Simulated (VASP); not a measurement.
BaZrO3: energy against strain

BaZrO3 (cubic perovskite, Pm-3m, 15.208 Å³/atom and stress up to 0.21 GPa in the relaxed cell, cube axes along x, y and z) under an equal strain ε along x and y, with z held. PBE in VASP (plane waves, PAW), 600 eV, 8×8×8 Γ-centred mesh, Gaussian smearing 0.05 eV; ions are relaxed, or left where forces stay under 0.02 eV/Å, within the symmetry of each cell.

Here s stands for strain and y for E less E0.

```
strain (%)  E less E0 (meV/atom)
----------  --------------------
-3.00                          ?
-1.50                       8.54
-1.00                       3.79
-0.50                       0.97
0.00                        0.00
0.50                        0.80
1.50                        7.26
```

Taking a parabola for y over the 6 complete rows: Least squares gives y = -0.013 - 0.3831·s + 3.5090·s². Residuals (row less fit): 0.083, -0.089, -0.086, 0.013, 0.127, -0.048; standard error 0.117 (degrees of freedom: 3). Twice the quadratic coefficient over the volume, 2 × 3.5090 meV × 10⁴ × 0.1602 / 15.208 Å³, is the elastic constants 2(C11 + C12) = 739 ± 11 GPa (± standard error of the fit, which holds the terms cut off).

Predict the withheld y at s = -3.00 from the fit, and compare with the calculation.

y = -0.013 - 0.3831 × (-3.0) + 3.5090 × (-3.0)² = 32.717 meV/atom. The calculation gives 35.45 meV/atom, 2.733 meV/atom above the prediction (7.7 % of the range of y in the table). The row lies outside the fitted rows, so this is an extrapolation. From the scatter of the fitted rows alone, a prediction at this place has a standard error of 0.448 meV/atom, so the miss is 6.1 times that.

A polynomial of degree 3 through the 11 other runs of the series gives 35.34 there, so most of the miss is curvature that the fit leaves out. The primitive cell can neither tilt nor turn polar against its symmetry, as such crystals can under strain. Rows are the converged runs of the series near zero and its far end, less any whose ions stayed unrelaxed beside relaxed ones; series whose fitted rows scatter by over a few per cent of the range, as at a crossing or softening among them, aren't shown in this form. Most that stay on the fit to the last digits aren't either.
